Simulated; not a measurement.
Consider this model of amorphous In9Ga9Zn9O33N2.

```yaml
crystal:
  lattice:
    - [9.19959, 0.00000, 0.00000]
    - [0.00000, 9.19959, 0.00000]
    - [0.00000, 0.00000, 9.19959]
  atoms:
    - { symbol: In, position: [0.89429, 0.95534, 0.66215] }
    - { symbol: In, position: [0.35627, 0.63690, 0.96951] }
    - { symbol: In, position: [0.65922, 0.83446, 0.13028] }
    - { symbol: In, position: [0.35001, 0.07188, 0.25558] }
    - { symbol: In, position: [0.74741, 0.19507, 0.13836] }
    - { symbol: In, position: [0.23253, 0.16459, 0.61887] }
    - { symbol: In, position: [0.05064, 0.50371, 0.70661] }
    - { symbol: In, position: [0.67866, 0.43341, 0.85988] }
    - { symbol: In, position: [0.20100, 0.80167, 0.57615] }
    - { symbol: Ga, position: [0.94621, 0.21274, 0.87704] }
    - { symbol: Ga, position: [0.00904, 0.46004, 0.08064] }
    - { symbol: Ga, position: [0.18361, 0.39282, 0.36003] }
    - { symbol: Ga, position: [0.39243, 0.48281, 0.61884] }
    - { symbol: Ga, position: [0.82964, 0.32274, 0.46362] }
    - { symbol: Ga, position: [0.00711, 0.93076, 0.06303] }
    - { symbol: Ga, position: [0.88779, 0.64605, 0.34689] }
    - { symbol: Ga, position: [0.32551, 0.96158, 0.92746] }
    - { symbol: Ga, position: [0.99769, 0.07152, 0.35226] }
    - { symbol: Zn, position: [0.53382, 0.81286, 0.73728] }
    - { symbol: Zn, position: [0.49289, 0.72292, 0.38783] }
    - { symbol: Zn, position: [0.69201, 0.57004, 0.57330] }
    - { symbol: Zn, position: [0.56568, 0.48128, 0.21124] }
    - { symbol: Zn, position: [0.59720, 0.16865, 0.70471] }
    - { symbol: Zn, position: [0.86718, 0.70468, 0.86209] }
    - { symbol: Zn, position: [0.20252, 0.75516, 0.23922] }
    - { symbol: Zn, position: [0.66452, 0.97964, 0.42819] }
    - { symbol: Zn, position: [0.32463, 0.31677, 0.93434] }
    - { symbol: O, position: [0.00856, 0.74453, 0.70337] }
    - { symbol: O, position: [0.20797, 0.50142, 0.53450] }
    - { symbol: O, position: [0.31317, 0.97296, 0.72529] }
    - { symbol: O, position: [0.04551, 0.27058, 0.71168] }
    - { symbol: O, position: [0.13548, 0.00410, 0.21594] }
    - { symbol: O, position: [0.51430, 0.52959, 0.46531] }
    - { symbol: O, position: [0.88984, 0.51980, 0.51838] }
    - { symbol: O, position: [0.64854, 0.96825, 0.65020] }
    - { symbol: O, position: [0.50097, 0.85187, 0.94698] }
    - { symbol: O, position: [0.40519, 0.29930, 0.71921] }
    - { symbol: O, position: [0.31830, 0.24058, 0.40730] }
    - { symbol: O, position: [0.17675, 0.51811, 0.20196] }
    - { symbol: O, position: [0.86178, 0.00930, 0.19722] }
    - { symbol: O, position: [0.69913, 0.34250, 0.63504] }
    - { symbol: O, position: [0.98809, 0.25842, 0.06555] }
    - { symbol: O, position: [0.20182, 0.81628, 0.01870] }
    - { symbol: O, position: [0.04827, 0.75568, 0.38047] }
    - { symbol: O, position: [0.86984, 0.77420, 0.05365] }
    - { symbol: O, position: [0.34113, 0.86252, 0.39408] }
    - { symbol: O, position: [0.19013, 0.48175, 0.90961] }
    - { symbol: O, position: [0.82446, 0.10971, 0.47794] }
    - { symbol: O, position: [0.34477, 0.13333, 0.02737] }
    - { symbol: O, position: [0.08528, 0.00570, 0.53428] }
    - { symbol: O, position: [0.01984, 0.27741, 0.37982] }
    - { symbol: O, position: [0.49817, 0.44128, 0.99973] }
    - { symbol: O, position: [0.48549, 0.67446, 0.17525] }
    - { symbol: O, position: [0.73096, 0.20565, 0.90239] }
    - { symbol: O, position: [0.68060, 0.65246, 0.76774] }
    - { symbol: O, position: [0.36934, 0.66512, 0.71886] }
    - { symbol: O, position: [0.90202, 0.48778, 0.89039] }
    - { symbol: O, position: [0.98070, 0.01168, 0.87307] }
    - { symbol: O, position: [0.57702, 0.03874, 0.23913] }
    - { symbol: O, position: [0.71213, 0.77088, 0.37290] }
    - { symbol: N, position: [0.83107, 0.50860, 0.20029] }
    - { symbol: N, position: [0.74530, 0.38660, 0.27043] }
```

Calculation: PBE, scalar-relativistic without spin-orbit coupling (plane waves to 420 eV, PAW). Neutral PBE cell, which sets pressure and energy (the geometry was relaxed at the zone centre alone): sampling: a 2×2×2 Γ-centred mesh; Fermi-Dirac width 0.02 eV; no spin polarisation.

A CHGNet melt-quench gave the starting glass, which DFT then relaxed. O and N atoms were pushed apart under 1.9 Å during the dynamics, to hinder bonds among them, yet the two N atoms are bonded to each other in the final cell. The hot cell started wider than the set density and was brought back towards it in steps. It is the lowest in DFT energy of 2 quenches. It is a model cell: composition and starting density were chosen by hand, and all elements were melted together. No dispersion term was used. Its density started from a set value of 5.98 and ended at 5.98 g/cm³. The quench (nominally 210 K/ps over its main leg) was far faster than any real one, so the model tends to hold more defects than a real film. Values belong to this one cell and scatter from quench to quench. The volume was held where the preparation left it. Cycles of charging lowered its energy after that relaxation.

Problem. Give the pressure and the spacing of the highest filled and lowest empty levels.

Solution. 
| Property | Value |
|---|---|
| Pressure on a 2×2×2 Γ-centred mesh | 3.20 GPa |
| Largest force and stress component on that mesh (the relaxation ran on the zone centre alone) | 0.20 eV/Å and 4.4 GPa |
| Level gap on a 2×2×2 Γ-centred mesh (PBE) | none: the bands overlap by 0.56 eV |

Problem. At PBE and the zone centre, how localised are the states just below and above the Fermi level (participation number: the atoms over which a state spreads)?

Solution. The highest filled state is spread over 3.9 atoms' worth, largest on N61, with weights by element (charge in smoothed Voronoi cells) N 0.63, O 0.18, Ga 0.09. The lowest empty state is spread over 12.8 atoms' worth, largest on In1, with weights by element (charge in smoothed Voronoi cells) O 0.53, In 0.35, Zn 0.07.

At the zone centre alone, the highest filled and lowest empty levels lie 1.71 eV apart at PBE, and the filled one is localised. This spacing is no band gap: on the 2×2×2 mesh, bands cross the Fermi energy and are partly filled. A closed spacing in one fast-quenched cell at PBE doesn't show the material to be a metal.

Bonds are counted up to In-In 3.12 Å, In-Ga 2.90 Å, In-Zn 2.90 Å, In-O 2.64 Å, In-N 2.56 Å, Ga-Ga 2.68 Å, Ga-Zn 2.68 Å, Ga-O 2.40 Å, Ga-N 2.32 Å, Zn-Zn 2.68 Å, Zn-O 2.60 Å, Zn-N 2.32 Å, O-O 1.58 Å, O-N 1.64 Å, N-N 1.70 Å. Two cations that share two anions don't count as bonded, nor two that share one unless they lie closer than In-In 3.04 Å, In-Ga 2.82 Å, In-Zn 2.82 Å, Ga-Ga 2.61 Å, Ga-Zn 2.61 Å, Zn-Zn 2.61 Å.
